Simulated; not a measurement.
Consider InBi (space group P4/nmm, No. 129; relaxed with 0.1 eV smearing).

```
InBi
1.0
    4.92214     0.00000     0.00000
    0.00000     4.92214     0.00000
    0.00000     0.00000     4.86012
In Bi
2 2
Direct
  0.00000   0.00000   0.00000
  0.50000   0.50000   0.00000
  0.00000   0.50000   0.40343
  0.50000   0.00000   0.59657
```

Cartesian axes are those of the cell as printed.

Computed with PBE-D3(BJ) (PAW; 420 eV plane waves; spin-orbit coupling left out), earlier PAW set.

It is then changed as follows: every lattice vector is stretched by 2.42 %; the atoms relax in the strained cell.

Problem. Predict the stress tensor and what it implies for the stiffness.

Solution. Stress of the strained cell less that of the base (GPa, compression positive):
```
   -2.7     0.0     0.0
    0.0    -2.7     0.0
    0.0     0.0    -2.1
```

Then B = −ΔP/(ΔV/V₀) with ΔV/V₀ = 0.0744 gives secant stiffness values (nonlinear terms included at this strain): B (at held cell shape, above the free-shape value) ≈ 34 GPa.

As a check, the harmonic strain energy −½ V₀ Δσ:ε is 17 meV/atom; the computed energy rise is 18 meV/atom.

Stability against distortions was not tested.
